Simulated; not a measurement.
Some atoms of an NVE trajectory of InSb (zinc blende), cell In32Sb32, started from the crystal [in the run: it stayed crystalline; mean temperature 284 K (target 300 K); density 5.23 g/cm³, volume +10 % from the start crystal's]; time step 4.0 fs, velocity Verlet. The numbers are results of PBE (plane waves, PAW), not measurements. On the run's last frame a denser k-mesh moved the forces by 0.041 eV/Å rms, the static pressure by -0.61 GPa and the free energy by -62 meV/atom, which is about how far such values are converged.

```csv
atom,mass (u),x y z (Å),v (Å/fs),F (eV/Å)
Sb13,121.760,1.68461 1.49816 11.69432,0.000387 -0.001301 -0.000094,0.6021 0.0656 0.3531
In18,114.818,-0.03629 10.09181 3.56645,-0.000124 0.003021 0.001493,-0.3893 -0.6407 -0.1044
In27,114.818,3.56126 6.81742 10.12238,0.000426 0.001885 0.001191,-0.2005 -0.0441 -0.1039
Sb37,121.760,8.46069 1.66389 5.22488,0.001706 0.000194 -0.000337,0.2302 -0.1784 -0.7976
In42,114.818,6.76693 3.37306 10.19306,-0.000247 -0.000711 0.001296,-0.1734 0.0402 -0.1063
In44,114.818,10.09964 3.45318 6.72345,-0.001556 0.000596 -0.000439,0.2879 0.2727 0.2729
In50,114.818,6.47302 10.14686 3.21691,0.000665 0.002586 -0.000613,0.6821 0.3179 0.0801
Sb64,121.760,11.72216 11.72635 11.66782,-0.000977 -0.002800 0.000215,-0.2928 -0.1173 -0.0335
```

Task: Give their positions one step later.

Result: x' = x + vΔt + FΔt²/(2m), with 1 eV/(Å·u) = 0.0096485 Å/fs².
| atom | x' y' z' (Å) |
|---|---|
| Sb13 | 1.68655 1.49300 11.69417 |
| In18 | -0.03705 10.10347 3.57236 |
| In27 | 3.56283 6.82493 10.12707 |
| Sb37 | 8.46766 1.66455 5.22303 |
| In42 | 6.76582 3.37024 10.19817 |
| In44 | 10.09361 3.45574 6.72188 |
| In50 | 6.47614 10.15741 3.21451 |
| Sb64 | 11.71807 11.71507 11.66866 |
